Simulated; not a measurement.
Input and output of a self-consistent single point for GeSb₂Te₄ (R-3m, 7 atoms in the cell) (unnamed code).

Level of theory: PBEsol, default PAW files made with PBE (plane waves; the unnamed code).

The change in words: lattice scaled by 1.03; width narrowed by the program to 0.0577 eV. Reference geometry:
```
Ge(SbTe2)2
1.0
    2.15635     1.24497    14.03900
   -2.15635     1.24497    14.03900
    0.00000    -2.48994    14.03900
Ge Sb Te
1 2 4
Direct
  0.00000   0.00000   0.00000
  0.42730   0.42730   0.42730
  0.57270   0.57270   0.57270
  0.13270   0.13270   0.13270
  0.86730   0.86730   0.86730
  0.28980   0.28980   0.28980
  0.71020   0.71020   0.71020
```

Reference input (self-consistent single point, DFT, PBEsol, plane waves, default PAW files made with PBE): basis.ecutwfc = 30.9 Ry; kpoints.mp_grid.grid = 5 5 5; hamiltonian.xc = pbesol; hamiltonian.pseudopotentials = {kind: paw} (the program's default PAW files); scf.occupations.method = cold; scf.occupations.width = 0.02 Ry. This run's input differs from it in these lines:

```diff
@@ -3,5 +3,5 @@
   lattice:
-    - [2.156350, 1.244969, 14.039000]
-    - [-2.156350, 1.244969, 14.039000]
-    - [0.000000, -2.489939, 14.039000]
+    - [2.221041, 1.282318, 14.460170]
+    - [-2.221041, 1.282318, 14.460170]
+    - [0.000000, -2.564637, 14.460170]
   atoms:
```

Output, abridged:

```
SCF iter   1: F=—  HF=-44675.399042 eV  |F-HF|=—  |Δ(HF+E_count)|=         —  Δρ=1.77e-3  dr2=2.52e-2  ethr=1.77e-3  ⟨swp⟩=7.4  Hψ=4544  notcnv=0
all-band conjugate gradients solve this SCF's bands
preconditioner: auto → Resta (q_TF=auto, 2.377 Å⁻¹)
SCF iter   2: F=—  HF=-44675.380276 eV  |F-HF|=—  |Δ(HF+E_count)|=   6.28e-3  S|Δr|=   3.79e-2  Δρ=1.25e-3  dr2=2.28e-2  ethr=2.33e-5  ⟨swp⟩=2.1  Hψ=1751  notcnv=0
   [... lines left out ...]
SCF iter  12: F=—  HF=-44675.670007 eV  |F-HF|=—  |Δ(HF+E_count)|=   1.16e-6  S|Δr|=   1.21e-7  Δρ=1.67e-5  dr2=7.61e-6  ethr=2.52e-11  ⟨swp⟩=3.1  Hψ=2571  notcnv=0
SCF iter  13: F=—  HF=-44675.670007 eV  |F-HF|=—  |Δ(HF+E_count)|=   2.47e-7  S|Δr|=   3.49e-8  Δρ=7.09e-6  dr2=6.19e-7  ethr=2.52e-11  ⟨swp⟩=3.0  Hψ=2347  notcnv=0
SCF iter  14: F=-44675.670007 eV  HF=-44675.670007 eV  |F-HF|=5.38e-9  |Δ(HF+E_count)|=   8.90e-8  S|Δr|=   9.04e-9  Δρ=2.49e-6  dr2=3.74e-8  ethr=2.52e-11  ⟨swp⟩=6.2  Hψ=4446  notcnv=0
SCF 1 converged in 14 iterations: F = -44675.670007 eV  dr2 = 3.74e-8
Stability not checked (fill_not_monotonic)
Free energy (F): -44675.670007 eV
F+E_penalty+E_count: -44675.670008 eV  (lagrangian_ev)
Internal energy: -44675.670007 eV  (E = F + TS)
E sigma→0 (E₀):  -44675.670007 eV
Fermi energy:    7.378103 eV
Smearing:        width narrowed from 0.2721 eV (input) to 0.0577 eV after iteration 8, whose occupations did not sum to the number of electrons (Fermi level in …
--- Forces (eV/Å), atoms counted from 1 ---
  atom   1  Ge    -0.00000000     0.00000000     0.00000000
   [... lines left out ...]
  atom   7  Te     0.00000000     0.00000000    -0.12140792
--- Stress (GPa, compression-positive) ---
       -5.475119       0.000000       0.000000
        0.000000      -5.475119       0.000000
       -0.000000       0.000000      -6.468800
  P = ⅓ Tr σ = -5.8063 GPa (-58.063 kbar)
  The stress holds the Pulay correction. Without it, at fixed plane waves, as pw.x and ABINIT print it: P = -5.8307 GPa
```

The run converged in 14 iterations. Against the reference run the free energy rises by 82.8 meV/atom, the pressure goes from -2.95 to -5.81 GPa and the largest force goes from 0.677 to 0.391 eV/Å.

The starting cell was generated: these elements placed on a structure prototype, without a prior relaxation; it need not be a known phase or ordering of this composition. Its lattice was rescaled by a random factor within 2.5 % of one. For this run, on top of that: lattice scaled by 1.03. The unnamed code's pressure includes its estimate of the finite-basis (Pulay) stress.

Keys are those of the unnamed code.
